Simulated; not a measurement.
PbSnS2 (within 0.1 Å of Cc, No. 9, 8 atoms in the cell; start mp-1218961)

Level of theory: dielectric-dependent PBEsol hybrid (plane waves, PAW).

Numerical settings: plane-wave cutoff 460 eV, 6×6×2 k mesh (along the axes of the cell as run), Fermi–Dirac smearing 0.01 eV, exact-exchange fraction 0.059 as found, scalar-relativistic PAW data made under PBE.

Cell (relaxed with PBE-D3(BJ)):

```
PbSnS2
1.0
    4.14518    -0.00326    -0.05010
   -0.00761     4.14293    -0.12519
   -1.48600    -1.28031    11.51383
Sn Pb S
2 2 4
Cartesian
  2.51742   1.08728   1.38331
  2.39232  -0.17067   7.15152
  0.23173   1.79647  10.07798
  0.28157   3.13003   4.30856
  0.33285   1.58352   7.27788
  2.30381   1.16892   3.93864
  2.42791  -0.33757   9.71132
  0.11880   3.17956   1.50379
```

```
Property                                                          Result
-------------------------------------------  ---------------------------
band gap                                     1.02 eV (on the SCF k mesh)
smallest direct gap on the k points sampled                      1.38 eV
Γ–Γ gap                                                          1.69 eV
```

Note: cell and atoms aren't relaxed at this level (pressure -1.0 GPa).

Spin–orbit coupling is not included; with these elements it can move the gap by several tenths of an eV or more.

Cost on a shared machine: around 40 core-minutes (rough).

A start named mp-… is a Materials Project structure, which need not be a measured phase.
